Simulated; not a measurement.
Output of an unnamed-code run (abridged):

```
WARN basis.ecutwfc = 420 eV, the default
WARN dft: RAYON_NUM_THREADS=1 ignored (pool sized by the plan → 1); use --threads N
Pseudopotentials: kind: paw
Pseudopotential: Li, paw, valence charge 3
Pseudopotential: Mn, paw, valence charge 15
Pseudopotential: Ge, paw, valence charge 14
Pseudopotential: O, paw, valence charge 6
Crystal: 8 atoms, lattice volume = 85.188 Å³
Basis set: ecut = 420 eV, 1679 PW (Γ), exchange–correlation on 80×80×80 points (8 copies of the dense FFT grid, shifted against one another)
Bands: 40, of which v1, the nominal top of the filled ones, is band 30 counted from 1 (29 counted from 0)
Symmetry: 4 space group operations
Space group: I-4 (ITA 82), of the structure as read, at distance tolerance 4.4e-5 Å
Magnetic group: BNS 82.39 (UNI 699), of the structure as read, at distance tolerance 4.4e-5 Å
k-points: 52 of 343 (time reversal used)
Initial density: superposition of atomic densities (chi_scale 0.1, normalization cell, long waves kept (reshape's long-wave potential 0.03 eV rms))
Starting moments: Σ|m| = 4 μB on 1 of 8 sites
Initial wavefunctions: pseudopotential atomic-orbital guess
Eigensolver: davidson
Functional: x = pbe(κ = 0.804, μ = 0.2195149727645171), c = pbe(β = 0.06672455060314922)
SCF iter   1: F=—  HF=-10878.287546 eV  |F-HF|=—  |Δ(HF+E_count)|=         —  Δρ=1.10e-1 (↑1.10e-1 ↓4.91e-2)  dr2=1.82e1  dr2_m=1.19e0  M=5.000 μB ∫|m|=5.001 μB  β_m=0.30  ethr=3.10e-3  ⟨swp⟩=5.9  Hψ=14690  notcnv=0  defer=8
Mixer restart at iter 1: flushing history
all-band conjugate gradients solve this SCF's bands
preconditioner: auto → Resta (q_TF=auto, 2.566 Å⁻¹)
spin=Collinear: Resta preconditioning applied to the charge; magnetization (m = ρ↑ − ρ↓) channel mixes plain (no charge-response kernel on spin).
SCF iter   2: F=—  HF=-10876.427162 eV  |F-HF|=—  |Δ(HF+E_count)|=    1.86e0  Δρ=4.94e-2 (↑4.94e-2 ↓2.78e-2)  dr2=3.99e0  dr2_m=3.51e-1  M=4.998 μB ∫|m|=5.001 μB  β_m=0.40  ethr=3.10e-3  ⟨swp⟩=3.0  Hψ=9156  notcnv=0  defer=501
SCF iter   3: F=—  HF=-10875.995981 eV  |F-HF|=—  |Δ(HF+E_count)|=   4.31e-1  Δρ=1.44e-2 (↑1.27e-2 ↓1.44e-2)  dr2=4.10e-1  dr2_m=1.13e-2  M=4.922 μB ∫|m|=4.928 μB  β_m=0.53  ethr=3.10e-3  ⟨swp⟩=3.0  Hψ=8115  notcnv=0  defer=421
SCF iter   4: F=—  HF=-10875.918111 eV  |F-HF|=—  |Δ(HF+E_count)|=   7.79e-2  Δρ=5.01e-3 (↑5.01e-3 ↓4.84e-3)  dr2=7.56e-2  dr2_m=1.68e-3  M=4.913 μB ∫|m|=4.922 μB  β_m=0.61  ethr=6.95e-4  ⟨swp⟩=3.3  Hψ=7518  notcnv=0  defer=355
SCF iter   5: F=—  HF=-10875.926358 eV  |F-HF|=—  |Δ(HF+E_count)|=   8.25e-3  Δρ=2.74e-3 (↑2.74e-3 ↓1.62e-3)  dr2=1.24e-2  dr2_m=5.66e-4  M=4.905 μB ∫|m|=4.917 μB  β_m=0.71  ethr=1.28e-4  ⟨swp⟩=2.2  Hψ=6466  notcnv=0  defer=355
SCF iter   6: F=—  HF=-10875.930475 eV  |F-HF|=—  |Δ(HF+E_count)|=   4.12e-3  Δρ=9.28e-4 (↑9.28e-4 ↓6.58e-4)  dr2=1.03e-3  dr2_m=2.74e-4  M=4.918 μB ∫|m|=4.931 μB  β_m=0.75  ethr=2.10e-5  ⟨swp⟩=2.0  Hψ=7576  notcnv=0  defer=353
SCF iter   7: F=—  HF=-10875.930822 eV  |F-HF|=—  |Δ(HF+E_count)|=   3.46e-4  Δρ=3.44e-4 (↑3.44e-4 ↓2.18e-4)  dr2=1.62e-4  dr2_m=2.28e-5  M=4.918 μB ∫|m|=4.930 μB  β_m=0.71  ethr=1.75e-6  ⟨swp⟩=2.0  Hψ=6917  notcnv=0  defer=353
SCF iter   8: F=—  HF=-10875.930873 eV  |F-HF|=—  |Δ(HF+E_count)|=   5.16e-5  Δρ=8.52e-5 (↑8.52e-5 ↓7.49e-5)  dr2=1.50e-5  dr2_m=3.48e-7  M=4.918 μB ∫|m|=4.930 μB  β_m=0.86  ethr=2.75e-7  ⟨swp⟩=2.0  Hψ=6610  notcnv=0  defer=353
SCF iter   9: F=—  HF=-10875.930898 eV  |F-HF|=—  |Δ(HF+E_count)|=   2.50e-5  Δρ=2.70e-5 (↑2.70e-5 ↓1.35e-5)  dr2=2.17e-7  dr2_m=2.82e-7  M=4.918 μB ∫|m|=4.930 μB  β_m=0.87  ethr=2.55e-8  ⟨swp⟩=2.0  Hψ=6031  notcnv=0  defer=353
SCF iter  10: F=—  HF=-10875.930899 eV  |F-HF|=—  |Δ(HF+E_count)|=   2.39e-7  Δρ=8.24e-6 (↑8.24e-6 ↓3.18e-6)  dr2=3.86e-8  dr2_m=1.90e-8  M=4.918 μB ∫|m|=4.930 μB  β_m=0.93  ethr=3.68e-10  ⟨swp⟩=2.0  Hψ=5629  notcnv=0  defer=353
SCF iter  11: F=-10875.930899 eV  HF=-10875.930899 eV  |F-HF|=9.26e-8  |Δ(HF+E_count)|=   3.28e-8  Δρ=7.98e-6 (↑7.98e-6 ↓3.05e-6)  dr2=9.89e-8  dr2_m=6.46e-9  M=4.918 μB ∫|m|=4.930 μB  ethr=6.55e-11  ⟨swp⟩=8.6  Hψ=17353  notcnv=0
SCF 1 converged in 11 iterations: F = -10875.930899 eV  dr2 = 9.89e-8
SCF converged after 11 iterations
Magnetization: 4.9177 μB (31.9588 up, 27.0412 down)
Absolute magnetization: 4.9249 μB (∫|ρ↑−ρ↓|, with the PAW one-centre terms)
Spin contamination: 0.0267 ħ² per cell (⟨S²⟩ above its minimum at these occupations)
Per-site moments (μB) at R_I (Å): [(0.004123682224184737, 0.7788454446753188), (0.004912852477016559, 0.7788057048857734), (3.470253114409853, 0.7809156341300414), (0.047035055027791484, 0.8058423843102135), (0.08659576996166388, [...]
Free energy (F): -10875.930899 eV
Harris-Foulkes:  -10875.930899 eV  (|F-HF|=9.26e-8)
Internal energy: -10875.919436 eV  (E = F + TS)
E sigma→0 (E₀):  -10875.925167 eV
Entropy (-TS):   -0.011463 eV (-1.433 meV/atom)
Fermi energy:    8.447571 eV
--- Per-component energies (eV) ---
  E_band       = -668.520118
  E_kinetic    = 1157.931284
  E_local      = -6520.990054  (includes V_loc(G=0)·N_el)
  E_nonlocal   = 798.341529
  E_hartree    = 2649.066107
  E_xc         = -504.625377
  E_vxc        = -612.856648  (∫ρ·V_xc dr)
  E_paw        = -4001.031384  (= ΣΔE_a)
  E_vpaw       = -789.073138  (= ΣTr[D̂ρ^β])
  E_aug_tail   = 0.010074  (compensation charges beyond the density's cutoff)
  E_ewald      = -4454.621615
  E_smearing   = -0.011463  (= −TS)
  E_closure    = 0.000000  (closes the sum)
  Σ components = -10875.930899   (vs F -10875.930899, Δ=0.00e0)
--- Forces (eV/Å), atoms counted from 1 ---
  atom   1  Li    -0.00000000    -0.00000000     0.00000000
  atom   2  Li     0.00000000    -0.00000000    -0.00000000
  atom   3  Mn     0.00000000    -0.00000000     0.00000000
  atom   4  Ge     0.00000000    -0.00000000     0.00000000
  atom   5  O     -2.10667628    -0.82928950     2.06307979
  atom   6  O      2.10667628     0.82928950     2.06307979
  atom   7  O     -0.82928950     2.10667628    -2.06307979
  atom   8  O      0.82928950    -2.10667628    -2.06307979
  max |Σ_I F_I| component: 8.88e-16 eV/Å
--- Stress (GPa, compression-positive) ---
        4.021583      -0.000001      -0.000000
        0.000001       4.021583       0.000000
       -0.000000       0.000000       5.344632
  P = ⅓ Tr σ = 4.4626 GPa (44.626 kbar)
  The stress holds the Pulay correction. Without it, at fixed plane waves, as pw.x and ABINIT print it: P = 3.8630 GPa
--- Band table (eV; the first three rows and the last of 104) ---
  k-point 0 ↑: bands = ["-72.5309", "-41.3282", "-41.3282", "-41.2928", "-35.9204", "-35.9011", "-17.7741", "-17.7741", "-17.7665", "-17.6924", "-17.6887", "-11.6930", "-10.4944", "-10.4746", "-10.4746", "-0.7729", "1.5587", "2.6581", "2.6581", [...]
  k-point 1 ↑: bands = ["-72.5309", "-41.3283", "-41.3282", "-41.2928", "-35.9194", "-35.9020", "-17.7745", "-17.7742", "-17.7671", "-17.6922", "-17.6882", "-11.6091", "-10.5306", "-10.5058", "-10.4915", "-0.7849", "1.5805", "2.2411", "2.4118", [...]
  k-point 2 ↑: bands = ["-72.5309", "-41.3284", "-41.3284", "-41.2928", "-35.9168", "-35.9044", "-17.7754", "-17.7744", "-17.7682", "-17.6918", "-17.6871", "-11.3975", "-10.6464", "-10.5737", "-10.5076", "-0.9779", "1.6658", "1.7950", "2.0418", [...]
  k-point 51 ↓: bands = ["-68.0557", "-36.9621", "-36.9620", "-36.9261", "-35.9063", "-35.9003", "-17.7429", "-17.7426", "-17.7307", "-17.6655", "-17.6553", "-11.1148", "-10.7070", "-10.3412", "-10.2985", "-0.8671", "2.7422", "2.7700", "3.1193", [...]
```

The structure:

```xyz
8
Lattice="-2.1989 2.1989 4.4047 2.1989 -2.1989 4.4047 2.1989 2.1989 -4.4047" Properties=species:S:1:pos:R:3 pbc="T T T"
Li     0.0000     0.0000     0.0000
Li     0.0000     2.1989     2.2023
Mn     2.1989     0.0000     2.2023
Ge     0.0000     0.0000     4.4047
O      1.1258     1.1302     3.2771
O      1.0731     1.0687    -1.1276
O      1.1302    -1.1258     5.5323
O      1.0687     3.3247     1.1276
```
Moments meant for the start (each program seeds them in its own way; μB, in the order of the atoms Li Li Mn Ge O O O O): 0.0 0.0 4.0 0.0 0.0 0.0 0.0 0.0.

### Question
Write an input that gives this output.

### Answer
Other spellings and defaults could give the same log, and not every line can be read from it. The input that was run (DFT, PBE, plane waves, default PAW files):

Unnamed-code input:
```yaml
# Li2MnGeO4
crystal:
  lattice:
    - [-2.198890, 2.198890, 4.404668]
    - [2.198890, -2.198890, 4.404668]
    - [2.198890, 2.198890, -4.404668]
  atoms:
    - { symbol: Li, position: [0.000000, 0.000000, 0.000000] }
    - { symbol: Li, position: [0.750000, 0.250000, 0.500000] }
    - { symbol: Mn, position: [0.250000, 0.750000, 0.500000], spin: 4.0 }
    - { symbol: Ge, position: [0.500000, 0.500000, 0.000000] }
    - { symbol: O, position: [0.629000, 0.628000, 0.513000] }
    - { symbol: O, position: [0.115000, 0.116000, 0.487000] }
    - { symbol: O, position: [0.372000, 0.885000, 0.001000] }
    - { symbol: O, position: [0.884000, 0.371000, 0.999000] }
kpoints:
  mp_grid: { grid: [7, 7, 7] }
hamiltonian:
  xc: pbe
  pseudopotentials: { kind: paw }
magnetization:
  spin_polarized: true
scf:
  occupations: { method: fermi_dirac, width: 0.05 }
output:
  forces: true
  eigenvalues: true
  stress: true
```

The starting cell was generated: these elements placed on a structure prototype, without a prior relaxation; it need not be a known phase or ordering of this composition. With one magnetic atom in the cell only a parallel order is possible. With a pressure of about 4 GPa the cell is away from its equilibrium volume at this level. Forces in this geometry exceed 1 eV/Å. The unnamed code's pressure includes its estimate of the finite-basis (Pulay) stress. Without the estimate this run gives 3.86 GPa.

The unnamed code is an electronic-structure program.
